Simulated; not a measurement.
Effect of tensor shear ε_xz = −1.80 % on ZrN

Start from ZrN in the rock salt structure (space group Fm-3m, No. 225; a = 4.595 Å; relaxed with 0.1 eV smearing). Axes: x, y, z lie along the cube axes.

It is then changed as follows: a pure shear with ε_xz = ε_zx = -0.0180; the atoms relax in the strained cell.

Calculations: PBE (plane waves to 420 eV, PAW, no spin-orbit coupling). k-mesh 22×22×22 (Γ-centred); smearing 0.1 eV (Fermi–Dirac).

Volume per atom: 12.12 Å³ (base 12.13 Å³)
Space group: Immm (No. 71) (base Fm-3m (No. 225))
Shortest interatomic distance: 2.298 Å (base 2.298 Å)
Energy relative to the base (free energy F): +5.9 meV/atom
Pressure (mean of the normal stresses, compression positive): 0.1 GPa (base 0.0 GPa)
Band gap: zero (base zero)
Stress (xx, yy, zz, yz, xz, xy; compression positive): (0.1, 0.0, 0.1, 0.0, 4.4, 0.0) GPa

Final structure:

```
ZrN
1.0
   -0.04136     2.29754     2.29754
    2.25619     0.00000     2.25619
    2.29754     2.29754    -0.04136
N Zr
1 1
Direct
  0.00000   0.00000   0.00000
  0.50000   0.50000   0.50000
```

Whether these cells are dynamically stable was not tested. The final runs are not spin-polarised. An odd electron count without spin: ZrN.

The program is a code for electronic structure.
